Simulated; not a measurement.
Faces of fcc Pb, relaxed in 1x1 cells (a = 5.039 Å). A vicinal face is read as terraces and steps: γ(θ) = γ(terrace)·cos θ + (β/h)·sin θ, with θ the angle to the terrace, h the step's height and β the energy a length of step; on such narrow terraces β holds the steps' interaction too.

Level of theory: PBE (plane waves to 420 eV, PAW).

```
face   γ (J/m²)
-----  --------
(100)      0.34
(110)      0.34
(111)      0.29
(211)      0.32
```

Task: What step energy does (211) give on (111) terraces?

Result: θ = 19.5°, h = a/√3 = 2.91 Å, so β = (0.32 − 0.29·cos θ)·h / sin θ = 25 meV/Å (1 J/m² = 62.4 meV/Å²). This is a rough value: it rests on a small difference between thin slabs (5 layers for (111), 11 for (211)), and the surface energies of thin Pb films oscillate with thickness through quantum size effects.
